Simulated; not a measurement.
The reference is Na$_{2}$S in the anti-CdI2 type structure (space group P-3m1, No. 164; a = 4.3388 Å, c = 4.1810 Å).

Level of theory: DFT with PBE-D3(BJ), PAW potentials and a 420 eV plane-wave cutoff, scalar-relativistic without spin-orbit coupling.

Base values:

* **Gap character**: indirect, K → Γ
* **Shortest interatomic distance**: 2.715 Å
* **C/a ratio**: 0.964
* **Band gap**: 1.34 eV

One thing is altered: every Na is replaced by Cs, then cell and atoms are relaxed.

Q: Predict the new gap character.

A: The gap character becomes indirect, M → Γ (base: indirect, K → Γ).

Q: Estimate the effect on the shortest interatomic distance.

A: The shortest interatomic distance increases by 0.659 Å to 3.374 Å.

Q: What happens to the c/a ratio?

A: The c/a ratio rises by 0.159 (0.964 → 1.122).

Q: What happens to the band gap?

A: The band gap rises by 0.38 eV, from 1.34 eV to 1.72 eV.

A substituted structure can be a hypothetical phase: it was relaxed in the symmetry of its start and not tested for stability. The base is a generated model structure; Na2S need not exist in this form. Cs2S kept the space group P-3m1 and six metal neighbours around each S, while its c/a ratio changed markedly. Both relaxed cells are much shorter along c, relative to a, than layered CdI2 itself.
